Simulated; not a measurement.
Take a 12-atom supercell of PtS$_{2}$ in the CdI2 type structure (space group P-3m1, No. 164; a = 3.5836 Å, c = 4.6564 Å; layered, stacked along the Cartesian z axis) at its relaxed geometry as the base.

Level of theory: plane-wave PAW DFT at the PBE-D3(BJ) level (unnamed code 420 eV), no SOC.

For the base:

* **Pressure**: 0.0 GPa

One thing is altered: a neutral Te on a S site, atoms relaxed at fixed cell, starting from a slightly rattled geometry.

Tabulated Pauling electronegativity and covalent radius: S 2.58, 1.05 Å; Te 2.10, 1.38 Å.

Q: What happens to the pressure?

A: The pressure goes from zero to 4.8 GPa.

Q: What does the calculation give for the largest displacement of a host atom from its site in the perfect cell after the change?

A: The largest displacement of a host atom from its site in the perfect cell is 0.17 Å.

Q: Estimate the effect on the shift of the substituted atom off its lattice site.

A: The shift of the substituted atom off its lattice site amounts to 0.30 Å.

In so small a cell the defect repeats every few ångströms: this is an ordered compound, not a dilute defect. All final runs are without spin polarisation. The defect cell is not spin-polarised.
